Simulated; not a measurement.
Point defect In vacancy + 4 H in zinc-blende InP

Method: PBE, PAW (plane waves to 420 eV). The supercell holds 64 host sites (2×2×2 repeats of a cell of 8 atoms), with a 2×2×2 shifted k-point sampling for the final energies. Sites at the start: the In site; 4 H on the vacancy's neighbours. Energies of charged states are corrected for periodic images (point charge plus alignment at distant sites). Dielectric constants: PBE linear response of the host. Host gap at this level: 0.44 eV. A cell of this size leaves errors of a few tenths of an eV. Levels are measured in PBE's own, too narrow, gap. Spin–orbit coupling is left out, which matters for these heavy elements. Each state is the lowest found from its start.

The name describes the start; the neighbours show where the atoms ended.

Charges with a result: +1, 0. Others weren't obtained, and one of them could lie lower, also by skipping a charge.

| charge | moment (μB) | largest move off a lattice site (Å) | neighbours of the last H atom of the defect at the end (Å) | image correction with alignment (eV) |
|---|---|---|---|---|
| +1 | not spin-polarised | 0.22 | P 1.43, H 2.25, H 2.25, H 2.25, In 3.26, In 3.26, In 3.26 | -0.06 |
| 0† | quenched | 0.23 | P 1.42, H 2.27, H 2.27, H 2.27, In 3.25, In 3.25, In 3.26 | 0.00 |

† Not settled in this cell, so no level is given: charge 0: a level filled in part, carriers not clearly localised, level within 0.1 eV of a band edge or past it.

Starting moments that weren't kept: charge 0 began with 1 μB and ended with 0.0.
